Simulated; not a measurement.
System: Re-vacancy pair (Re on one host Ru site, one Ru site vacant) in hcp Ru (neutral cell). These are PBE, PAW (plane waves to 420 eV) values and carry that method's errors.

The input:

Input:
```yaml
crystal:
  lattice:
    - [8.16420278, 0.0, 0.0]
    - [-4.08210139, 7.07040701, 0.0]
    - [0.0, 0.0, 8.58608767]
  atoms:
    - { symbol: Re, position: [0.1077585, 0.2201836, 0.1333497] }
    - { symbol: Ru, position: [0.1015906, 0.2146582, 0.6182684] }
    - { symbol: Ru, position: [0.1109734, 0.553895, 0.1238218] }
    - { symbol: Ru, position: [0.1108871, 0.5557447, 0.6280136] }
    - { symbol: Ru, position: [0.1106652, 0.891598, 0.1231747] }
    - { symbol: Ru, position: [0.1104393, 0.8889569, 0.6287656] }
    - { symbol: Ru, position: [0.445437, 0.2235236, 0.1269824] }
    - { symbol: Ru, position: [0.4451854, 0.2228405, 0.6245345] }
    - { symbol: Ru, position: [0.4446929, 0.555478, 0.126384] }
    - { symbol: Ru, position: [0.4450458, 0.555654, 0.6255129] }
    - { symbol: Ru, position: [0.4454845, 0.8902763, 0.120755] }
    - { symbol: Ru, position: [0.4448577, 0.889403, 0.6316649] }
    - { symbol: Ru, position: [0.7820812, 0.219225, 0.1426407] }
    - { symbol: Ru, position: [0.7866728, 0.2119258, 0.6214042] }
    - { symbol: Ru, position: [0.7779985, 0.5565676, 0.1235459] }
    - { symbol: Ru, position: [0.777684, 0.55592, 0.6284575] }
    - { symbol: Ru, position: [0.7975712, 0.9081565, 0.141486] }
    - { symbol: Ru, position: [0.7753987, 0.8977909, 0.6173122] }
    - { symbol: Ru, position: [0.2115694, 0.1126306, 0.3758953] }
    - { symbol: Ru, position: [0.2231629, 0.1160248, 0.8765888] }
    - { symbol: Ru, position: [0.2109731, 0.4337369, 0.3823535] }
    - { symbol: Ru, position: [0.2219325, 0.44061, 0.8757239] }
    - { symbol: Ru, position: [0.2228133, 0.7790302, 0.3764605] }
    - { symbol: Ru, position: [0.2220932, 0.7779383, 0.87456] }
    - { symbol: Ru, position: [0.559097, 0.1043669, 0.385026] }
    - { symbol: Ru, position: [0.5624959, 0.1169273, 0.8754761] }
    - { symbol: Ru, position: [0.5559655, 0.445024, 0.3766597] }
    - { symbol: Ru, position: [0.5549895, 0.4441269, 0.8746481] }
    - { symbol: Ru, position: [0.5502783, 0.7847426, 0.3791362] }
    - { symbol: Ru, position: [0.5616332, 0.7789083, 0.8765341] }
    - { symbol: Ru, position: [0.8872224, 0.1100136, 0.8771558] }
    - { symbol: Ru, position: [0.8875628, 0.4465641, 0.3811706] }
    - { symbol: Ru, position: [0.8848685, 0.439388, 0.8765322] }
    - { symbol: Ru, position: [0.8854914, 0.7835662, 0.3815105] }
    - { symbol: Ru, position: [0.8845789, 0.7803362, 0.8760118] }
  symmetry: { detect: false }
basis:
  ecutwfc: 420
  ecutrho_ratio: 4
  xc_grid: 2
kpoints:
  mp_grid: { grid: [2, 2, 2], shift: [0.0, 0.0, 0.5] }
hamiltonian:
  xc: pbe
  dispersion: none
  pseudopotentials: { kind: paw }
scf:
  occupations: { method: fermi_dirac, width: 0.1 }
  n_extra_bands: 42
  lower_state_search: "off"
relax:
  f_tol: 0.025
  max_steps: 70
  adjacent_minimum: "off"
  escape_saddle: false
output:
  forces: true
```

Output (shortened: later set-up and iteration lines, positions, band rows cut):

```
Relaxation: its limit of steps is 70 (relax.max_steps)
WARN dft: RAYON_NUM_THREADS=8 ignored (pool sized by the plan → 8); use --threads N
Pseudopotentials: kind: paw
Pseudopotential: Re, paw, valence charge 15
Pseudopotential: Ru, paw, valence charge 16
Functional definition: PBE
Crystal: 35 atoms, lattice volume = 495.625 Å³
Basis set: ecut = 420 eV, 9671 PW (Γ), exchange–correlation on 120×120×120 points (8 copies of the dense FFT grid, shifted against one another)
Bands: 322, of which v1, the nominal top of the filled ones, is band 280 counted from 1 (279 counted from 0)
Symmetry: 1 space group operations
k-points: 4 of 8 (time reversal used)
Initial density: superposition of atomic densities (neutral atoms: chi_scale 0, normalization atom), corrected by the library's trained network
Initial wavefunctions: pseudopotential atomic-orbital guess
Eigensolver: davidson
Functional: x = pbe(κ = 0.804, μ = 0.2195149727645171), c = pbe(β = 0.06672455060314922)
SCF iter   1: F=—  HF=-210740.624387 eV  |F-HF|=—  |Δ(HF+E_count)|=         —  Δρ=1.10e-2  dr2=7.21e-1  ethr=1.77e-3  ⟨swp⟩=5.0  Hψ=3924  notcnv=0
all-band conjugate gradients solve this SCF's bands
preconditioner: auto → Kerker (q_TF=auto, 2.784 Å⁻¹)
SCF iter   2: F=—  HF=-210740.625484 eV  |F-HF|=—  |Δ(HF+E_count)|=   1.10e-3  Δρ=5.65e-3  dr2=1.90e-1  ethr=1.29e-4  ⟨swp⟩=2.0  Hψ=1558  notcnv=0
SCF iter   3: F=—  HF=-210740.632060 eV  |F-HF|=—  |Δ(HF+E_count)|=   6.58e-3  Δρ=7.79e-4  dr2=5.44e-3  ethr=3.41e-5  ⟨swp⟩=1.8  Hψ=1414  notcnv=0
SCF iter   4: F=—  HF=-210740.632810 eV  |F-HF|=—  |Δ(HF+E_count)|=   7.50e-4  Δρ=1.63e-4  dr2=3.28e-4  ethr=9.73e-7  ⟨swp⟩=2.0  Hψ=2410  notcnv=0
SCF iter   5: F=—  HF=-210740.632797 eV  |F-HF|=—  |Δ(HF+E_count)|=   1.23e-5  Δρ=6.19e-5  dr2=4.06e-5  ethr=5.87e-8  ⟨swp⟩=2.0  Hψ=1744  notcnv=0
SCF iter   6: F=-210740.632791 eV  HF=-210740.632794 eV  |F-HF|=2.56e-6  |Δ(HF+E_count)|=   3.36e-6  Δρ=1.94e-5  dr2=3.73e-6  ethr=2.80e-9  ⟨swp⟩=4.0  Hψ=4101  notcnv=0
SCF 1 converged in 6 iterations: F = -210740.632791 eV  dr2 = 3.73e-6
relax step   1: F+E_penalty+E_count = -210740.63279146 eV  Δ(F+E_penalty+E_count) = +0.000e0 eV  max|allowed force component| = 1.316e0 eV/Å  Δτ_max = 0.0000 Å  (6 SCF iters, dr2 threshold 1.56e-5 eV, accepted)
density extrapolation: transplant  |δρ|_rms = 6.317e-2 e/Å³  SAD shift = 2.650e-1 e/Å³
SCF 2 converged in 6 iterations: F = -210741.381197 eV  dr2 = 3.43e-5
relax step   2: F+E_penalty+E_count = -210741.38119709 eV  Δ(F+E_penalty+E_count) = -7.484e-1 eV  max|allowed force component| = 4.446e-1 eV/Å  Δτ_max = 0.1819 Å  (6 SCF iters, dr2 threshold 1.00e-4 eV, accepted)
density extrapolation: transplant  |δρ|_rms = 6.343e-2 e/Å³  SAD shift = 8.072e-2 e/Å³
SCF 3 converged in 6 iterations: F = -210741.471496 eV  dr2 = 3.39e-7
relax step   3: F+E_penalty+E_count = -210741.47149645 eV  Δ(F+E_penalty+E_count) = -9.030e-2 eV  max|allowed force component| = 6.943e-2 eV/Å  Δτ_max = 0.0396 Å  (6 SCF iters, dr2 threshold 1.24e-5 eV, accepted)
density extrapolation: transplant  |δρ|_rms = 6.341e-2 e/Å³  SAD shift = 1.930e-2 e/Å³
SCF 4 converged in 6 iterations: F = -210741.474506 eV  dr2 = 2.79e-8
relax step   4: F+E_penalty+E_count = -210741.47450561 eV  Δ(F+E_penalty+E_count) = -3.009e-3 eV  max|allowed force component| = 2.680e-2 eV/Å  Δτ_max = 0.0114 Å  (6 SCF iters, accepted)
density extrapolation: transplant  |δρ|_rms = 6.342e-2 e/Å³  SAD shift = 6.029e-3 e/Å³
SCF 5 converged in 6 iterations: F = -210741.474879 eV  dr2 = 1.84e-9
relax step   5: F+E_penalty+E_count = -210741.47487923 eV  Δ(F+E_penalty+E_count) = -3.736e-4 eV  max|allowed force component| = 3.615e-3 eV/Å  Δτ_max = 0.0039 Å  (6 SCF iters, accepted)
SCF converged after 6 iterations
Free energy (F): -210741.474879 eV
Harris-Foulkes:  -210741.474879 eV  (|F-HF|=9.31e-10)
Internal energy: -210740.649192 eV  (E = F + TS)
E sigma→0 (E₀):  -210741.062036 eV
Entropy (-TS):   -0.825687 eV (-23.591 meV/atom)
Fermi energy:    22.466672 eV
--- Per-component energies (eV) ---
  E_band       = -2463.258987
  E_kinetic    = 17997.208731
  E_local      = -46596.220846  (includes V_loc(G=0)·N_el)
  E_nonlocal   = 11708.167351
  E_hartree    = 15264.886909
  E_xc         = -6874.445999
  E_vxc        = -8426.766528  (∫ρ·V_xc dr)
  E_paw        = -126320.704766  (= ΣΔE_a)
  E_vpaw       = -7675.413900  (= ΣTr[D̂ρ^β])
  E_aug_tail   = -0.006514  (compensation charges beyond the density's cutoff)
  E_ewald      = -75919.534058
  E_smearing   = -0.825687  (= −TS)
  E_closure    = 0.000000  (closes the sum)
  Σ components = -210741.474879   (vs F -210741.474879, Δ=0.00e0)
  [band-id]    e_kinetic+e_local+e_nonlocal+2·e_hartree+e_vxc+e_vpaw+e_augmentation_tail = -2463.257888   (vs E_band -2463.258987, Δ=1.10e-3)
--- Forces (eV/Å), atoms counted from 1 ---
  atom   1  Re    -0.00168938    -0.00361504     0.00217046
  atom   2  Ru    -0.00242318    -0.00126400    -0.00080346
  atom   3  Ru    -0.00057874     0.00235982    -0.00143479
  atom   4  Ru    -0.00057351     0.00019195    -0.00028174
  atom   5  Ru    -0.00149881     0.00258280    -0.00222549
  atom   6  Ru    -0.00073299     0.00229753    -0.00013013
  atom   7  Ru     0.00027635    -0.00006262    -0.00053811
  atom   8  Ru     0.00109100    -0.00149790     0.00107725
  atom   9  Ru     0.00141907     0.00340633    -0.00161225
  atom  10  Ru    -0.00162546     0.00008269     0.00058438
  atom  11  Ru     0.00024489    -0.00224218    -0.00179981
  atom  12  Ru     0.00095489    -0.00004483    -0.00040413
  atom  13  Ru     0.00164938     0.00032985    -0.00228439
  atom  14  Ru    -0.00196308     0.00100155    -0.00133464
  atom  15  Ru    -0.00261894    -0.00214405     0.00119701
  atom  16  Ru    -0.00048489    -0.00075961    -0.00024055
  atom  17  Ru     0.00129718    -0.00315039     0.00188141
  atom  18  Ru     0.00297348     0.00162498     0.00252672
  atom  19  Ru     0.00132526    -0.00246323     0.00011898
  atom  20  Ru    -0.00077483    -0.00092182     0.00077003
  atom  21  Ru     0.00104742     0.00069623    -0.00123215
  atom  22  Ru     0.00015553     0.00087277     0.00012045
  atom  23  Ru     0.00076986    -0.00025228     0.00204692
  atom  24  Ru     0.00168195    -0.00097324     0.00002907
  atom  25  Ru     0.00054653     0.00134859    -0.00154417
  atom  26  Ru    -0.00197295     0.00008414     0.00038389
  atom  27  Ru     0.00167276     0.00163580     0.00018796
  atom  28  Ru     0.00081103     0.00115188    -0.00014396
  atom  29  Ru    -0.00180801    -0.00119373     0.00048205
  atom  30  Ru    -0.00152302    -0.00148467     0.00121670
  atom  31  Ru     0.00222467     0.00176276     0.00062076
  atom  32  Ru     0.00028546    -0.00064019    -0.00021048
  atom  33  Ru     0.00112446     0.00120836     0.00002082
  atom  34  Ru    -0.00087498    -0.00037472    -0.00061671
  atom  35  Ru    -0.00040620     0.00045057     0.00140715
  max |Σ_I F_I| component: 5.05e-6 eV/Å
--- Band table ---
  band table: none
--- Relaxed structure (5 steps of the walk, 5 accepted, 0 SCFs on fresh bases) ---
  F+E_penalty+E_count = -210741.47487923 eV   max|allowed force component| = 3.615e-3 eV/Å
```
